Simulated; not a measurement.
A 55-atom cell of N interstitial in tetragonal MoSi2, charge 0, off equilibrium (a step of a relaxation). All values below come from PBE, PAW (plane waves to 420 eV). 4×4×4 shifted k-points, no spin polarisation. The relaxation began from host sites. No random moves were made, so the site's symmetry is held. Other starts of this defect can end lower.

```
55
Lattice="9.651 0.000 0.000 0.000 9.651 0.000 0.000 0.000 7.873" Properties=species:S:1:pos:R:3 pbc="T T T"
Mo     0.000    -0.117    -0.062
Mo     1.726     1.609     3.998
Si     0.000    -0.064     2.644
Si     0.000     0.008     5.234
Si     1.672     1.609     1.292
Si     1.600     1.609     6.574
Mo     0.000     3.334    -0.062
Mo     1.614     4.840     3.944
Si     0.000     3.281     2.644
Si     0.000     3.209     5.234
Si     1.621     4.836     1.300
Si     1.624     4.841     6.567
Mo     0.000     6.434     0.004
Mo     1.614     8.028     3.944
Si     0.000     6.434     2.640
Si     0.000     6.434     5.239
Si     1.621     8.032     1.300
Si     1.624     8.027     6.567
Mo     3.232    -0.005    -0.007
Mo     4.825     1.609     3.933
Si     3.228    -0.013     2.636
Si     3.233    -0.016     5.242
Si     4.825     1.609     1.297
Si     4.825     1.609     6.570
Mo     3.232     3.223    -0.007
Mo     4.825     4.829     3.942
Si     3.228     3.229     2.636
Si     3.233     3.233     5.242
Si     4.825     4.835     1.299
Si     4.825     4.835     6.576
Mo     3.220     6.434    -0.006
Mo     4.825     8.039     3.942
Si     3.227     6.434     2.637
Si     3.226     6.434     5.233
Si     4.825     8.033     1.299
Si     4.825     8.033     6.576
Mo     6.419    -0.005    -0.007
Mo     7.926     1.609     3.998
Si     6.423    -0.013     2.636
Si     6.418    -0.016     5.242
Si     7.979     1.609     1.292
Si     8.051     1.609     6.574
Mo     6.419     3.223    -0.007
Mo     8.037     4.840     3.944
Si     6.423     3.229     2.636
Si     6.418     3.233     5.242
Si     8.030     4.836     1.300
Si     8.027     4.841     6.567
Mo     6.431     6.434    -0.006
Mo     8.037     8.028     3.944
Si     6.424     6.434     2.637
Si     6.425     6.434     5.233
Si     8.030     8.032     1.300
Si     8.027     8.027     6.567
N      0.000     1.609     1.968
```

Problem. Which atoms (counted from 1) feel the largest forces, and how much energy is released by the end of this relaxation?

Solution. 
```csv
atom,Fx,Fy,Fz,size (eV/Å)
Si3,0.00,-2.51,0.66,2.60
Si5,2.51,0.00,-0.66,2.60
Si9,0.00,2.51,0.66,2.60
Si41,-2.51,0.00,-0.66,2.60
```
Relaxation lowers the energy by 0.71 eV.
